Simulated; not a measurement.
# Smallest direct gap on the k points sampled of ZrO₂ (P4₂/nmc, No. 137; high-temperature phase) at several levels of theory

No measured value is used here.

| level (code) | value (eV) | cell (Å³/atom) |
|---|---|---|
| LDA+SOC | 4.01 | 11.16 |
| PBE+SOC | 4.12 | 11.16 |
| RPBE | 4.17 | 11.16 |
| PBE-D4 | 4.17 | 11.33 |
| r²SCAN+rVV10 | 4.70 | 11.20 |
| PBE0+SOC | 6.52 | 11.16 |
| Hartree–Fock | 14.76 | 11.16 |

At these levels the smallest gap is indirect and lower: LDA+SOC 3.90, PBE+SOC 4.01, RPBE 4.05, PBE-D4 4.06, r²SCAN+rVV10 4.59, PBE0+SOC 6.43, Hartree–Fock 14.64 eV. Computed values are for a static lattice. Spin–orbit coupling is included only where a level's name says +SOC; with heavier elements it mostly lowers gaps and can invert bands.  Values are at the measured cell; PBE-D4 at the level's own relaxed cell; r²SCAN+rVV10 at the level's own relaxed cell. Cutoffs and k meshes differ between the levels. The program's density-functional and Hartree–Fock values are scalar-relativistic unless marked +SOC, with PAW data made under PBE.

The program is a quantum-chemistry and plane-wave code.
